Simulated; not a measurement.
## Sn: response to strain

The reference is Sn (space group I4_1/amd, No. 141; a = 5.9495 Å, c = 3.2137 Å; relaxed with 0.1 eV smearing). Axes: x, y, z lie along a, b, c of the conventional cell.

Strains are applied to the cell and any free atomic positions relax; under biaxial strain the out-of-plane vector relaxes too.

Method: PBE, spin-orbit coupling left out.

Notes on the quantities. energy relative to the base: free energy F.

```csv
case,shortest interatomic distance,space group,energy relative to the base
base,3.081 Å,I4_1/amd (No. 141),0 meV/atom
"biaxial strain −4.86 %, plane normal [001], relaxed out of plane",2.953 Å,I4_1/amd (No. 141),+44 meV/atom
"biaxial strain −1.82 %, plane normal [001], relaxed out of plane",3.032 Å,I4_1/amd (No. 141),+5.6 meV/atom
"biaxial strain −0.69 %, plane normal [001], relaxed out of plane",3.062 Å,I4_1/amd (No. 141),+0.8 meV/atom
isotropic strain +1.24 %,3.120 Å,I4_1/amd (No. 141),+5.5 meV/atom
uniaxial strain ε_yy = −2.88 %,3.035 Å,Imma (No. 74),[?]
uniaxial strain ε_yy = −0.83 %,3.067 Å,Imma (No. 74),[?]
uniaxial strain ε_yy = −0.50 %,3.073 Å,Imma (No. 74),+0.1 meV/atom
uniaxial strain ε_zz = +2.94 %,3.088 Å,I4_1/amd (No. 141),+5.6 meV/atom
tensor shear ε_xz = −0.96 %,3.078 Å,C2/m (No. 12),+0.6 meV/atom
```

Problem. What belongs in the blanks?

Solution. 
- uniaxial strain ε_yy = −2.88 %, energy relative to the base: +4.3 meV/atom
- uniaxial strain ε_yy = −0.83 %, energy relative to the base: +0.4 meV/atom

A biaxial case was relaxed in a doubled cell and then solved in the primitive one. Whether these cells are dynamically stable was not tested.
